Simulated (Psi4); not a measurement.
Psi4 1.11, PBE0/def2-svp, scf_type pk: cluster of 7 water molecules, 21 atoms. The geometry is a generated start, not checked to be a minimum at this level.

```python
memory 64 GB

molecule mol {
0 1
O      1.30311000     1.51774000     1.28317000
H      1.59898000     1.47332000     2.19253000
H      2.05274000     1.21273000     0.77183000
O      1.38727000     1.58628000    -1.76953000
H      0.68972000     1.00980000    -2.08181000
H      2.14391000     1.01003000    -1.66048000
O     -1.67474000     1.56434000     1.37001000
H     -2.13815000     1.60064000     0.53313000
H     -1.64434000     0.63248000     1.58717000
O     -1.66842000     1.53904000    -1.71261000
H     -2.51602000     1.09418000    -1.70165000
H     -1.32791000     1.38480000    -2.59392000
O      1.48825000    -1.58829000     1.31216000
H      0.85070000    -1.62381000     0.59892000
H      1.00146000    -1.87842000     2.08372000
O      1.41986000    -1.60130000    -1.88186000
H      0.53074000    -1.65328000    -1.53085000
H      1.98616000    -1.72248000    -1.11958000
O     -1.67175000    -1.53470000     1.27490000
H     -2.57950000    -1.83475000     1.22591000
H     -1.23207000    -2.18834000     1.81886000
}

set {
  basis def2-svp
  scf_type pk
}

energy('pbe0')
print_variables()
```

```bash
OMP_NUM_THREADS=32 psi4 -n 32 -o stdout input.dat
```

The program reports basis functions: 168, grid points: 450585.

It runs on a single node (AMD EPYC (Zen 5), 96 cores on 1 socket, no SMT, 12 L3 cache groups; 94 cores' worth of CPU time may be used).

On 32 threads this takes 5.3 s. Times are wall-clock medians of two to five runs, from launch to exit, with nothing else on the machine. Processes are pinned to neighbouring cores unless said otherwise. The times hold for this build (conda-forge: OpenMP (LLVM), MKL, Libint2). Scratch files lie in a memory file system.

### Question
Speed this job up; the result has to stay within 1.0 meV/atom in energy. Keep to 32 cores.

### Answer
Several could match; the one computed here: going from scf_type = pk to scf_type = mem_df, one of the fastest of the measured ones that keep the result.

```diff
-  scf_type pk
+  scf_type mem_df
```

Time: 5.3 s to 2.5 s (2.1× as fast). The largest move is in set-up of the integrals (fitting, PK, Cholesky): 2.1 s to 0.17 s. What the program resolved moves too: JK builder from DiskJK to MemDFJK. These two results differ by: energy 0.033 meV/atom. Others tried: scf_type = df (default) (2.5 s); scf_type = disk_df (2.5 s); scf_type = direct, incfock = false (default), df_scf_guess = true (default) (2.9 s); scf_type = direct, incfock = true, df_scf_guess = true (default) (3.0 s); scf_type = direct, incfock = false (default), df_scf_guess = false (3.0 s); scf_type = dfdirj+link, incfock = true (3.1 s); scf_type = dfdirj+link, incfock = false (default) (3.1 s); scf_type = dfdirj+cosx, incfock = true (5.8 s); scf_type = dfdirj+cosx, incfock = false (default) (6.0 s); scf_type = dfdirj+snlink, incfock = false (default) (6.6 s). Repeats scatter by up to 23 %. Launch, exit and the like take 1.1 s of the 2.5 s.
